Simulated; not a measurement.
A self-consistent single point of a (111) slab of KTaO3 (cut from a parent of space group no. 221; 15 atoms in the cell) with the unnamed code

Method: PBE, PAW files (plane waves; the unnamed code).

Input:

Unnamed-code input:
```yaml
# KTaO3
crystal:
  lattice:
    - [5.688030, 0.000000, 0.000000]
    - [2.844016, 4.925979, 0.000000]
    - [0.000000, 0.000000, 17.766100]
  atoms:
    - { symbol: K, position: [0.644164, 0.302918, 0.337722] }
    - { symbol: K, position: [0.310831, 0.969584, 0.467542] }
    - { symbol: K, position: [0.977498, 0.636251, 0.597368] }
    - { symbol: Ta, position: [0.977498, 0.636251, 0.402632] }
    - { symbol: Ta, position: [0.644164, 0.302918, 0.532452] }
    - { symbol: Ta, position: [0.310831, 0.969584, 0.662278] }
    - { symbol: O, position: [0.644164, 0.802918, 0.337722] }
    - { symbol: O, position: [0.144164, 0.802918, 0.337722] }
    - { symbol: O, position: [0.144164, 0.302918, 0.337722] }
    - { symbol: O, position: [0.310831, 0.469584, 0.467542] }
    - { symbol: O, position: [0.810831, 0.469584, 0.467542] }
    - { symbol: O, position: [0.810831, 0.969584, 0.467542] }
    - { symbol: O, position: [0.977498, 0.136251, 0.597368] }
    - { symbol: O, position: [0.477498, 0.136251, 0.597368] }
    - { symbol: O, position: [0.477498, 0.636251, 0.597368] }
basis:
  ecutwfc: 30.9 Ry
kpoints:
  mp_grid: { grid: [5, 5, 1] }
hamiltonian:
  xc: pbe
  pseudopotentials: { paw: { folder: ./paw }, kind: paw }
scf:
  occupations: { method: gaussian, width: 0.0037 Ry }
output:
  forces: true
  eigenvalues: true
  stress: true
```

Log, with long lists cut:

```
WARN the atoms were moved onto the symmetric positions of the space group found under crystal.symmetry.tolerance 1.0e-5 (fractional …
WARN dft: RAYON_NUM_THREADS=1 ignored (pool sized by the plan → 1); use --threads N
Pseudopotentials: kind: paw
Pseudopotential: K, paw, valence charge 9
Pseudopotential: Ta, paw, valence charge 13
Pseudopotential: O, paw, valence charge 6
Crystal: 15 atoms, lattice volume = 497.790 Å³
Basis set: ecut = 420.4159175005146 eV, 9791 PW (Γ), exchange–correlation on 80×80×240 points (8 copies of the dense FFT grid, shifted against one another)
Bands: 75, of which v1, the nominal top of the filled ones, is band 60 counted from 1 (59 counted from 0)
Symmetry: 6 space group operations
Space group: P3m1 (ITA 156), of the structure as read, at distance tolerance 7.9e-5 Å
k-points: 5 of 25 (time reversal used)
Initial density: superposition of atomic densities (neutral atoms: chi_scale 0, normalization atom)
Initial wavefunctions: pseudopotential atomic-orbital guess
Eigensolver: davidson
Functional: x = pbe(κ = 0.804, μ = 0.2195149727645171), c = pbe(β = 0.06672455060314922)
SCF iter   1: F=—  HF=-39554.663683 eV  |F-HF|=—  |Δ(HF+E_count)|=         —  Δρ=1.23e-1  dr2=1.59e2  ethr=3.10e-3  ⟨swp⟩=9.2  Hψ=1667  notcnv=0  defer=2
all-band conjugate gradients solve this SCF's bands
preconditioner: auto → Resta (q_TF=auto, 2.152 Å⁻¹)
SCF iter   2: F=—  HF=-39646.169747 eV  |F-HF|=—  |Δ(HF+E_count)|=    9.15e1  Δρ=2.80e-1  dr2=3.03e3  ethr=3.10e-3  ⟨swp⟩=13.0  Hψ=2226  notcnv=0  defer=48  recentre
preconditioner: auto → LDOS
SCF iter   3: F=—  HF=-39539.950695 eV  |F-HF|=—  |Δ(HF+E_count)|=    1.06e2  Δρ=8.30e-2  dr2=1.07e2  ethr=3.10e-3  ⟨swp⟩=5.8  Hψ=1562  notcnv=0  defer=34
SCF iter   4: F=—  HF=-39528.557045 eV  |F-HF|=—  |Δ(HF+E_count)|=    1.14e1  Δρ=5.02e-2  dr2=6.23e1  ethr=3.10e-3  ⟨swp⟩=3.4  Hψ=741  notcnv=0  defer=36
SCF iter   5: F=—  HF=-39524.935145 eV  |F-HF|=—  |Δ(HF+E_count)|=    3.62e0  Δρ=4.95e-2  dr2=3.63e1  ethr=3.10e-3  ⟨swp⟩=3.4  Hψ=655  notcnv=0  defer=39
SCF iter   6: F=—  HF=-39524.182779 eV  |F-HF|=—  |Δ(HF+E_count)|=   7.52e-1  Δρ=1.51e-2  dr2=1.73e0  ethr=3.10e-3  ⟨swp⟩=1.6  Hψ=454  notcnv=0  defer=39
SCF iter   7: F=—  HF=-39524.895630 eV  |F-HF|=—  |Δ(HF+E_count)|=   7.13e-1  Δρ=4.89e-2  dr2=5.19e1  ethr=1.45e-3  ⟨swp⟩=3.2  Hψ=669  notcnv=0  defer=39  recentre
SCF iter   8: F=—  HF=-39524.191096 eV  |F-HF|=—  |Δ(HF+E_count)|=   7.05e-1  Δρ=2.18e-2  dr2=1.74e1  ethr=1.45e-3  ⟨swp⟩=3.2  Hψ=565  notcnv=0  defer=33
SCF iter   9: F=—  HF=-39523.936709 eV  |F-HF|=—  |Δ(HF+E_count)|=   2.54e-1  Δρ=7.90e-3  dr2=7.00e-1  ethr=1.45e-3  ⟨swp⟩=3.0  Hψ=381  notcnv=0  defer=33
SCF iter  10: F=—  HF=-39523.950109 eV  |F-HF|=—  |Δ(HF+E_count)|=   1.34e-2  Δρ=1.06e-2  dr2=2.74e0  ethr=5.84e-4  ⟨swp⟩=1.4  Hψ=420  notcnv=0  defer=33  recentre
SCF iter  11: F=—  HF=-39523.936359 eV  |F-HF|=—  |Δ(HF+E_count)|=   1.38e-2  Δρ=3.36e-3  dr2=3.14e-1  ethr=5.84e-4  ⟨swp⟩=1.0  Hψ=342  notcnv=0  defer=33
SCF iter  12: F=—  HF=-39523.931357 eV  |F-HF|=—  |Δ(HF+E_count)|=   5.00e-3  Δρ=6.25e-4  dr2=8.23e-3  ethr=2.62e-4  ⟨swp⟩=1.0  Hψ=360  notcnv=0  defer=33
SCF iter  13: F=—  HF=-39523.931747 eV  |F-HF|=—  |Δ(HF+E_count)|=   3.90e-4  Δρ=7.24e-4  dr2=1.02e-2  ethr=6.86e-6  ⟨swp⟩=1.8  Hψ=358  notcnv=0  defer=33
SCF iter  14: F=—  HF=-39523.931785 eV  |F-HF|=—  |Δ(HF+E_count)|=   3.76e-5  Δρ=3.18e-4  dr2=2.13e-3  ethr=6.86e-6  ⟨swp⟩=1.0  Hψ=342  notcnv=0  defer=33
SCF iter  15: F=—  HF=-39523.931787 eV  |F-HF|=—  |Δ(HF+E_count)|=   1.97e-6  Δρ=6.33e-5  dr2=7.48e-5  ethr=1.78e-6  ⟨swp⟩=1.6  Hψ=377  notcnv=0  defer=33
SCF iter  16: F=—  HF=-39523.931917 eV  |F-HF|=—  |Δ(HF+E_count)|=   1.30e-4  Δρ=2.24e-5  dr2=9.58e-6  ethr=6.23e-8  ⟨swp⟩=2.0  Hψ=505  notcnv=0  defer=33
SCF iter  17: F=—  HF=-39523.931917 eV  |F-HF|=—  |Δ(HF+E_count)|=   2.27e-7  Δρ=3.81e-6  dr2=1.85e-7  ethr=7.99e-9  ⟨swp⟩=2.0  Hψ=393  notcnv=0  defer=33
SCF iter  18: F=-39523.931917 eV  HF=-39523.931917 eV  |F-HF|=4.58e-10  |Δ(HF+E_count)|=   3.98e-8  Δρ=2.28e-6  dr2=3.65e-8  ethr=8.33e-11  ⟨swp⟩=19.4  Hψ=2191  notcnv=0
SCF 1 converged in 18 iterations: F = -39523.931917 eV  dr2 = 3.65e-8
SCF converged after 18 iterations
Free energy (F): -39523.931917 eV
Harris-Foulkes:  -39523.931917 eV  (|F-HF|=4.58e-10)
Internal energy: -39523.905173 eV  (E = F + TS)
E sigma→0 (E₀):  -39523.918545 eV
Entropy (-TS):   -0.026744 eV (-1.783 meV/atom)
Fermi energy:    0.618545 eV
--- Per-component energies (eV) ---
  E_band       = -1878.535735
  E_kinetic    = 3427.992596
  E_local      = -58481.827703  (includes V_loc(G=0)·N_el)
  E_nonlocal   = 480.055260
  E_hartree    = 27740.111304
  E_xc         = -2003.621883
  E_vxc        = -2004.483482  (∫ρ·V_xc dr)
  E_paw        = -28719.809490  (= ΣΔE_a)
  E_vpaw       = -780.477245  (= ΣTr[D̂ρ^β])
  E_aug_tail   = 0.007182  (compensation charges beyond the density's cutoff)
  E_ewald      = 18033.187559
  E_smearing   = -0.026744  (= −TS)
  E_closure    = 0.000000  (closes the sum)
  Σ components = -39523.931917   (vs F -39523.931917, Δ=0.00e0)
--- Forces (eV/Å), atoms counted from 1 ---
  atom   1  K     -0.00000000     0.00000000    -1.12247118
  atom   2  K     -0.00000000     0.00000000    -1.12463107
  atom   3  K     -0.00000000     0.00000000    -0.35263475
  atom   4  Ta    -0.00000000     0.00000000    -6.09550449
  atom   5  Ta    -0.00000000     0.00000000    -5.60596672
  atom   6  Ta    -0.00000000     0.00000000    -7.81807522
  atom   7  O      1.36825734    -0.78996393     1.23514405
  atom   8  O     -1.36825750    -0.78996365     1.23514405
  atom   9  O      0.00000016     1.57992758     1.23514405
  atom  10  O      1.61374132    -0.93169421     2.48405377
  atom  11  O     -1.61374151    -0.93169388     2.48405377
  atom  12  O      0.00000019     1.86338808     2.48405377
  atom  13  O      2.18952285    -1.26412190     3.65392388
  atom  14  O     -2.18952310    -1.26412146     3.65392388
  atom  15  O      0.00000026     2.52824336     3.65392388
  max |Σ_I F_I| component: 8.17e-5 eV/Å
--- Stress (GPa, compression-positive) ---
       -0.521995       0.000000      -0.000000
        0.000000      -0.521995       0.000000
       -0.000000       0.000000      -2.608222
  P = ⅓ Tr σ = -1.2174 GPa (-12.174 kbar)
  The stress holds the Pulay correction. Without it, at fixed plane waves, as pw.x and ABINIT print it: P = -1.3411 GPa
--- Band table (eV; the first three rows and the last of 5) ---
  k-point 0: bands = ["-69.9995", "-68.6831", "-66.7355", "-36.5441", "-36.5441", "-36.2354", "-35.2374", "-35.2374", "-35.2251", "-33.3308", "-33.3093", "-33.3093", "-29.7883", "-27.7561", "-26.7560", "-19.1542", "-18.7269", "-18.7269", "-17.3780", [...]
  k-point 1: bands = ["-69.9995", "-68.6831", "-66.7355", "-36.5442", "-36.5441", "-36.2354", "-35.2376", "-35.2374", "-35.2250", "-33.3307", "-33.3096", "-33.3094", "-29.7875", "-27.7551", "-26.7555", "-19.1327", "-18.7708", "-18.7291", "-17.3539", [...]
  k-point 2: bands = ["-69.9995", "-68.6831", "-66.7355", "-36.5444", "-36.5442", "-36.2354", "-35.2379", "-35.2375", "-35.2250", "-33.3305", "-33.3099", "-33.3094", "-29.7863", "-27.7535", "-26.7546", "-19.0837", "-18.8524", "-18.7326", "-17.3225", [...]
  k-point 4: bands = ["-69.9995", "-68.6831", "-66.7355", "-36.5444", "-36.5443", "-36.2355", "-35.2379", "-35.2376", "-35.2250", "-33.3305", "-33.3099", "-33.3096", "-29.7859", "-27.7531", "-26.7543", "-19.0420", "-18.9137", "-18.7244", "-17.3040", [...]
```

The run converged in 18 iterations.

The starting cell comes from a database of computed structures (which also holds hypothetical and non-ambient phases and stackings), without a prior relaxation at this level. The slab is cut from that crystal, and its faces are unrelaxed. Its lattice was rescaled in the plane by a random factor within 2.5 % of one. Spin-orbit coupling is off. Spin polarisation is off. The two faces of this cut differ, and no dipole correction was used. Forces in this geometry exceed 1 eV/Å.
